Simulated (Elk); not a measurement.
Short convergence ladders for β-Sn (white tin) with one atom displaced, which lowers the symmetry to Imma (2 atoms in the cell)

```xyz
2
Lattice="-2.9237 2.9237 1.5948 2.9237 -2.9237 1.5948 2.9237 2.9237 -1.5948" Properties=species:S:1:pos:R:3 pbc="T T T"
Sn     2.9237     0.0000     0.8474
Sn     0.0000     0.0000     0.0000
```

Base method: PBE, all-electron FP-LAPW, Elk's shipped species files, APW+lo basis with extra local orbitals (Elk).

Base settings: xctype = 20; rgkmax = 8; stype = 3; swidth = 0.00367493 Ha; ngridk = 5 5 5; tforce = true; gmaxvr = 18 1/bohr; lmaxapw = 10; lmaxo = 8; nxlo = 2.

Core times come from one kind of shared machine, to one figure; runs under 30 s give none. Load on the machine can put close times out of order, as for the 4 4 4 and 5 5 5 meshes in the first ladder.

**The k-point mesh**

The second cell is the first with its lattice scaled by 0.98.

Only quantities that move along the ladder and can be compared are tabulated.

| ngridk | free energy less the last step's (meV/atom) | energy of the compressed cell less the first (meV/atom) | core time / last (rough) |
|---|---|---|---|
| 2 2 2 | -285.48 | 70.02 | – |
| 4 4 4 | 38.66 | 44.17 | 0.3 |
| 5 5 5 | -8.16 | 49.72 | 0.2 |
| 7 7 7 | -19.04 | 41.58 | 0.4 |
| 9 9 9 | 0.00 | 43.42 | 1 |

Coarsest ngridk that holds the free energy within 5 meV/atom: not settled: the last two steps still differ by 19 meV/atom, over half the tolerance, so the ladder does not show it.

Coarsest ngridk that holds the energy of the compressed cell less the first within 2 meV/atom: not settled: the last two steps still differ by 1.8 meV/atom, over half the tolerance, so the ladder does not show it.

**The k-point mesh at a smearing width of 0.02 eV**

In this ladder: swidth = 0.000734986 Ha.

Only quantities that move along the ladder and can be compared are tabulated.

```csv
ngridk,free energy less the last step's (meV/atom),core time / last (rough)
4 4 4,43.05,0.1
6 6 6,8.10,0.2
9 9 9,4.79,0.4
11 11 11,0.00,1
```

Coarsest ngridk that holds the free energy within 2 meV/atom: not settled: the last two steps still differ by 4.8 meV/atom, over half the tolerance, so the ladder does not show it.

**The k-point mesh at a smearing width of 0.3 eV**

In this ladder: swidth = 0.0110248 Ha.

Only quantities that move along the ladder and can be compared are tabulated.

```tsv
ngridk	free energy less the last step's (meV/atom)	core time / last (rough)
4 4 4	43.10	–
6 6 6	0.56	0.2
9 9 9	3.59	0.6
11 11 11	0.00	1
```

Coarsest ngridk that holds the free energy within 5 meV/atom: not settled: the last two steps still differ by 3.6 meV/atom, over half the tolerance, so the ladder does not show it.

On the base run: the starting cell has typed, rounded lattice constants, without a prior relaxation at this level. Its lattice was rescaled by up to half a per cent. One atom was moved a little off its site on purpose. Values depend on the basis (sphere radii, cutoffs, local orbitals), which need not be converged. Without a gap this mesh is coarse (it stands for a supercell whose shortest vector is 16 Å).
